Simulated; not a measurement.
Results of r²SCAN (PAW) for GaSe (model structure, started from the beta GaS type, P6₃/mmc, No. 194, 8 atoms in the cell).

The run printed, among other lines:

```
Crystal: 8 atoms, lattice volume = 205.595 Å³
Basis set: ecut = 560 eV, 6251 PW (Γ), exchange–correlation on 90×90×405 points (27 copies of the dense FFT grid, shifted against one another)
Bands: 70, of which v1, the nominal top of the filled ones, is band 58 counted from 1 (57 counted from 0)
Symmetry: 24 space group operations
Space group: P63/mmc (ITA 194), of the structure as read, at distance tolerance 5.9e-5 Å
k-points: 38 of 288
Initial density: superposition of atomic densities (chi_scale 0.1, normalization cell, long waves kept (reshape's long-wave potential 0.75 eV rms))
Functional: x = r2scan, c = r2scan; τ floored in thin density (d = 2e-4 eV/Å³)
SCF iter   1: F=—  HF=-37084.190714 eV  |F-HF|=—  |Δ(HF+E_count)|=         —  Δρ=6.67e-2  dr2=2.50e1  dr2_τ=4.53e-2
SCF iter   2: F=—  HF=-37079.540532 eV  |F-HF|=—  |Δ(HF+E_count)|=    4.65e0  Δρ=2.71e-2  dr2=9.47e-1  dr2_τ=6.26e-2
  ...
SCF iter  10: F=—  HF=-37079.192356 eV  |F-HF|=—  |Δ(HF+E_count)|=   1.43e-7  Δρ=1.74e-6  dr2=5.00e-9  dr2_τ=1.09e-10
SCF iter  11: F=-37079.192356 eV  HF=-37079.192356 eV  |F-HF|=1.02e-10  |Δ(HF+E_count)|=   7.39e-9  Δρ=4.01e-7  dr2=5.91e-10  dr2_τ=9.24e-12
SCF 1 converged in 11 iterations: F = -37079.192356 eV  dr2 = 5.91e-10
SCF converged after 11 iterations
Free energy (F): -37079.192356 eV
Internal energy: -37079.192356 eV  (E = F + TS)
E sigma→0 (E₀):  -37079.192356 eV
Fermi energy:    6.931308 eV
--- Forces (eV/Å), atoms counted from 1 ---
  atom   1  Ga     0.00000000     0.00000000     0.00001599
  atom   2  Ga    -0.00000000    -0.00000000     0.00001599
  atom   3  Ga    -0.00000000    -0.00000000    -0.00001599
  atom   4  Ga     0.00000000     0.00000000    -0.00001599
  atom   5  Se    -0.00000000    -0.00000000     0.00029000
  atom   6  Se     0.00000000     0.00000000     0.00029000
  atom   7  Se     0.00000000     0.00000000    -0.00029000
  atom   8  Se    -0.00000000    -0.00000000    -0.00029000
--- Stress (GPa, compression-positive) ---
        0.001045      -0.000000       0.000000
        0.000000       0.001045       0.000000
        0.000000       0.000000       0.004110
  P = ⅓ Tr σ = 0.0021 GPa (0.021 kbar)
```

Task: Write an input file that could have produced this run (the log leaves some choices open).

Result: One answer among several that fit: 
Input:
```yaml
crystal:
  lattice:
    - [3.771728679, -0.0000002993, 0.0]
    - [-1.8858640803, 3.2664130019, 0.0]
    - [0.0, 0.0, 16.687888834]
  atoms:
    - { symbol: Ga, position: [0.3333333333, 0.6666666667, 0.17690721] }
    - { symbol: Ga, position: [0.6666666667, 0.3333333333, 0.67690721] }
    - { symbol: Ga, position: [0.6666666667, 0.3333333333, 0.82309279] }
    - { symbol: Ga, position: [0.3333333333, 0.6666666667, 0.32309279] }
    - { symbol: Se, position: [0.3333333333, 0.6666666667, 0.607814647] }
    - { symbol: Se, position: [0.6666666667, 0.3333333333, 0.107814647] }
    - { symbol: Se, position: [0.6666666667, 0.3333333333, 0.392185353] }
    - { symbol: Se, position: [0.3333333333, 0.6666666667, 0.892185353] }
basis:
  ecutwfc: 560
  ecutrho_ratio: 4
  xc_grid: 3
kpoints:
  mp_grid: { grid: [12, 12, 2] }
  band_path:
    path:
      - [0.0, 0.0, 0.0]
      - [0.055556, 0.0, 0.0]
      - [0.111111, 0.0, 0.0]
      - [0.166667, 0.0, 0.0]
      - [0.222222, 0.0, 0.0]
      - [0.277778, 0.0, 0.0]
      - [0.333333, 0.0, 0.0]
      - [0.388889, 0.0, 0.0]
      - [0.444444, 0.0, 0.0]
      - [0.5, 0.0, 0.0]
      - [0.466667, 0.066667, 0.0]
      - [0.433333, 0.133333, 0.0]
      - [0.4, 0.2, 0.0]
      - [0.366667, 0.266667, 0.0]
      - [0.333333, 0.333333, 0.0]
      - [0.30303, 0.30303, 0.0]
      - [0.272727, 0.272727, 0.0]
      - [0.242424, 0.242424, 0.0]
      - [0.212121, 0.212121, 0.0]
      - [0.181818, 0.181818, 0.0]
      - [0.151515, 0.151515, 0.0]
      - [0.121212, 0.121212, 0.0]
      - [0.090909, 0.090909, 0.0]
      - [0.060606, 0.060606, 0.0]
      - [0.030303, 0.030303, 0.0]
      - [0.0, 0.0, 0.5]
      - [0.055556, 0.0, 0.5]
      - [0.111111, 0.0, 0.5]
      - [0.166667, 0.0, 0.5]
      - [0.222222, 0.0, 0.5]
      - [0.277778, 0.0, 0.5]
      - [0.333333, 0.0, 0.5]
      - [0.388889, 0.0, 0.5]
      - [0.444444, 0.0, 0.5]
      - [0.5, 0.0, 0.5]
      - [0.466667, 0.066667, 0.5]
      - [0.433333, 0.133333, 0.5]
      - [0.4, 0.2, 0.5]
      - [0.366667, 0.266667, 0.5]
      - [0.333333, 0.333333, 0.5]
      - [0.30303, 0.30303, 0.5]
      - [0.272727, 0.272727, 0.5]
      - [0.242424, 0.242424, 0.5]
      - [0.212121, 0.212121, 0.5]
      - [0.181818, 0.181818, 0.5]
      - [0.151515, 0.151515, 0.5]
      - [0.121212, 0.121212, 0.5]
      - [0.090909, 0.090909, 0.5]
      - [0.060606, 0.060606, 0.5]
      - [0.030303, 0.030303, 0.5]
    npoints: 1
hamiltonian:
  xc: r2scan
  dispersion: none
  pseudopotentials: { paw: { folder: ./paw }, kind: paw }
scf:
  occupations: { method: fermi_dirac, width: 0.01 }
  convergence: { dr2_threshold: 0.0000000008 }
output:
  forces: true
  stress: true
  eigenvalues: true
  write_bands: true
```

The PAW data were made under PBE.

Note: the cell has widely spaced layers and the level no dispersion term, so their spacing and the moduli can rest on weak binding.

A model structure was made by putting elements into a prototype or built by hand; here it ended with the formula and space group of a phase in our tables.

The program is a code for electronic structure.
